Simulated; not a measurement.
A computed series for PbSe: response to strain

The parent structure is PbSe in the rock salt structure (space group Fm-3m, No. 225; a = 6.178 Å). Axes: x, y, z lie along the cube axes.

Strains are applied to the cell and any free atomic positions relax.

Computed with an electronic-structure code, r2SCAN, PAW, cutoff 500 eV, no SOC.

Notes on the quantities. energy relative to the base: free energy F.

```csv
case,energy relative to the base,band gap,hole mass,smallest direct gap
base,0 meV/atom,0.67 eV,"0.24 mₑ along k, 0.11 mₑ across (at L)",0.67 eV
tensor shear ε_xy = +0.86 %,+0.5 meV/atom,0.58 eV,"0.23 mₑ along k, 0.11 mₑ across (at L)",0.66 eV
tensor shear ε_xy = +1.71 %,+2.0 meV/atom,0.49 eV,"0.22 mₑ along k, 0.11 mₑ across (at L)",0.64 eV
tensor shear ε_xy = +0.29 %,+0.1 meV/atom,0.64 eV,"0.24 mₑ along k, 0.11 mₑ across (at L)",0.66 eV
tensor shear ε_xy = +2.00 %,+2.7 meV/atom,0.46 eV,"0.22 mₑ along k, 0.11 mₑ across (at L)",0.64 eV
tensor shear ε_xy = +0.57 %,+0.2 meV/atom,?,"0.24 mₑ along k, 0.11 mₑ across (at L)",0.66 eV
tensor shear ε_xy = +1.14 %,+0.9 meV/atom,0.55 eV,"0.23 mₑ along k, 0.11 mₑ across (at L)",0.65 eV
tensor shear ε_xy = +1.43 %,+1.4 meV/atom,0.52 eV,"0.23 mₑ along k, 0.11 mₑ across (at L)",0.65 eV
```

Q: Some entries are withheld; estimate them.

A: 
- tensor shear ε_xy = +0.57 %, band gap: 0.61 eV

Spin-orbit coupling, missing from the scalar runs, can matter with Pb. Masses are band curvatures over ±0.01 Å⁻¹ around the edge. Along k means along the line from Γ to the band edge. No phonon test of stability was made.
